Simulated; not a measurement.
An unnamed-code run: Li2Se with a change (uniaxial strain ε_zz = +1.50 %); PBEsol/PAW in the unnamed code, no spin-orbit coupling.

Input:

Unnamed-code input:
```yaml
crystal:
  lattice:
    - [0, 2.9724113931, 3.016997564]
    - [2.9724113931, 0, 3.016997564]
    - [2.9724113931, 2.9724113931, 0]
  atoms:
    - { symbol: Li, position: [0.25, 0.25, 0.25] }
    - { symbol: Li, position: [0.75, 0.75, 0.75] }
    - { symbol: Se, position: [0, 0, 0] }
basis: { ecutwfc: 420, ecutrho_ratio: 4, xc_grid: 2, fft_grid_basis: typed }
kpoints: { mp_grid: { grid: [10, 10, 10] } }
hamiltonian:
  xc: pbesol
  dispersion: none
  pseudopotentials: { kind: paw }
scf: { occupations: { method: fermi_dirac, width: 0.05 }, convergence: { dr2_threshold: 0.0000000003 } }
relax: { f_tol: 0.005, max_steps: 50 }
output: { forces: true, stress: true }
checkpoint: { write: state.ck, write_every: 1000 }
```

Output:

```
Relaxation: its limit of steps is 50 (relax.max_steps)
WARN dft: RAYON_NUM_THREADS=1 ignored (pool sized by the plan → 1); use --threads N
Pseudopotentials: kind: paw
Pseudopotential: Li, paw, valence charge 3
Pseudopotential: Se, paw, valence charge 16
Functional definition: PBEsol
Crystal: 3 atoms, lattice volume = 53.312 Å³
Basis set: ecut = 420 eV, 1023 PW (Γ), exchange–correlation on 60×60×60 points (8 copies of the dense FFT grid, shifted against one another)
Bands: 15, of which v1, the nominal top of the filled ones, is band 11 counted from 1 (10 counted from 0)
Symmetry: 16 space group operations
Space group: I4/mmm (ITA 139), of the structure as read, at distance tolerance 3.8e-5 Å
k-points: 102 of 1000
PAW frozen core: Se, regenerated for the run's functional, and the local potential with it
Initial density: superposition of atomic densities (neutral atoms: chi_scale 0, normalization atom), corrected by the library's trained network
Initial wavefunctions: pseudopotential atomic-orbital guess
Eigensolver: davidson
Functional: x = pbesol(κ = 0.804, μ = 0.12345679012345678), c = pbesol(β = 0.046)
SCF iter   1: F=—  HF=-5833.974603 eV  |F-HF|=—  |Δ(HF+E_count)|=         —  Δρ=1.89e-3  dr2=1.49e-3  ethr=1.77e-3  ⟨swp⟩=5.5  Hψ=6958  notcnv=0
all-band conjugate gradients solve this SCF's bands
preconditioner: auto → none
SCF iter   2: F=—  HF=-5833.973058 eV  |F-HF|=—  |Δ(HF+E_count)|=   1.55e-3  Δρ=8.28e-4  dr2=2.56e-4  ethr=6.76e-6  ⟨swp⟩=2.0  Hψ=2977  notcnv=0
SCF iter   3: F=—  HF=-5833.972908 eV  |F-HF|=—  |Δ(HF+E_count)|=   1.50e-4  Δρ=1.85e-4  dr2=1.57e-5  ethr=1.16e-6  ⟨swp⟩=2.0  Hψ=2142  notcnv=0
SCF iter   4: F=—  HF=-5833.972908 eV  |F-HF|=—  |Δ(HF+E_count)|=   1.87e-7  Δρ=1.77e-4  dr2=3.04e-5  ethr=7.11e-8  ⟨swp⟩=2.0  Hψ=2652  notcnv=0
SCF iter   5: F=—  HF=-5833.972894 eV  |F-HF|=—  |Δ(HF+E_count)|=   1.39e-5  Δρ=1.35e-5  dr2=2.14e-7  ethr=7.11e-8  ⟨swp⟩=2.0  Hψ=2652  notcnv=0
SCF iter   6: F=—  HF=-5833.972894 eV  |F-HF|=—  |Δ(HF+E_count)|=   1.20e-7  Δρ=2.13e-6  dr2=4.51e-9  ethr=9.71e-10  ⟨swp⟩=2.5  Hψ=2500  notcnv=0
SCF iter   7: F=—  HF=-5833.972894 eV  |F-HF|=—  |Δ(HF+E_count)|=   1.20e-9  Δρ=1.06e-6  dr2=9.58e-10  ethr=2.05e-11  ⟨swp⟩=2.0  Hψ=1823  notcnv=0
SCF iter   8: F=-5833.972894 eV  HF=-5833.972894 eV  |F-HF|=9.09e-12  |Δ(HF+E_count)|=  5.29e-10  Δρ=8.51e-8  dr2=6.17e-12  ethr=1.36e-12  ⟨swp⟩=4.0  Hψ=5212  notcnv=0
SCF 1 converged in 8 iterations: F = -5833.972894 eV  dr2 = 6.17e-12
relax step   1: F+E_penalty+E_count = -5833.97289424 eV  Δ(F+E_penalty+E_count) = +0.000e0 eV  max|allowed force component| = 3.469e-18 eV/Å  Δτ_max = 0.0000 Å  (8 SCF iters, accepted)
the relaxation is at rest under the 16 symmetry operations that the run kept from its start: a minimum is not shown …
SCF converged after 8 iterations
Free energy (F): -5833.972894 eV
Harris-Foulkes:  -5833.972894 eV  (|F-HF|=9.09e-12)
Internal energy: -5833.972894 eV  (E = F + TS)
E sigma→0 (E₀):  -5833.972894 eV
Fermi energy:    4.894812 eV
--- Per-component energies (eV) ---
  E_band       = -587.619083
  E_kinetic    = 164.303553
  E_local      = -3007.736597  (includes V_loc(G=0)·N_el)
  E_nonlocal   = -659.724725
  E_hartree    = 1423.795059
  E_xc         = -125.843009
  E_vxc        = -127.361631  (∫ρ·V_xc dr)
  E_paw        = -1906.626730  (= ΣΔE_a)
  E_vpaw       = 195.310493  (= ΣTr[D̂ρ^β])
  E_aug_tail   = -0.000452  (compensation charges beyond the density's cutoff)
  E_ewald      = -1723.148444
  E_core_change = 1.008450  (= ΣΔE_core)
  E_smearing   = -0.000000  (= −TS)
  E_closure    = -0.000000  (closes the sum)
  Σ components = -5833.972894   (vs F -5833.972894, Δ=0.00e0)
  [band-id]    e_kinetic+e_local+e_nonlocal+2·e_hartree+e_vxc+e_vpaw+e_augmentation_tail = -587.619239   (vs E_band -587.619083, Δ=-1.56e-4)
--- Forces (eV/Å), atoms counted from 1 ---
  atom   1  Li     0.00000000     0.00000000     0.00000000
  atom   2  Li     0.00000000     0.00000000     0.00000000
  atom   3  Se    -0.00000000     0.00000000     0.00000000
  max |Σ_I F_I| component: 1.04e-17 eV/Å
--- Stress (GPa, compression-positive) ---
       -0.257478       0.000000       0.000000
        0.000000      -0.257478       0.000000
        0.000000       0.000000      -0.999724
  P = ⅓ Tr σ = -0.5049 GPa (-5.049 kbar)
  The stress holds the Pulay correction. Without it, at fixed plane waves, as pw.x and ABINIT print it: P = -0.5126 GPa
  The stress includes an estimate of the error left by incomplete SCF convergence (largest component 0.0001 GPa).
--- Band table ---
  band table: none
--- Relaxed structure (1 steps of the walk, 1 accepted, 0 SCFs on fresh bases) ---
  F+E_penalty+E_count = -5833.97289424 eV   max|allowed force component| = 3.469e-18 eV/Å
  atoms:
    - { symbol: Li, position: [0.25, 0.25, 0.25] }
    - { symbol: Li, position: [0.7499999999999999, 0.7499999999999999, 0.7500000000000001] }
    - { symbol: Se, position: [0.0, 0.0, 0.0] }
```

No phonon test of stability was made. The cell was made from Li$_{2}$Se in the anti-fluorite structure (space group Fm-3m, No. 225) by this change: uniaxial strain ε_zz = +1.50 %.
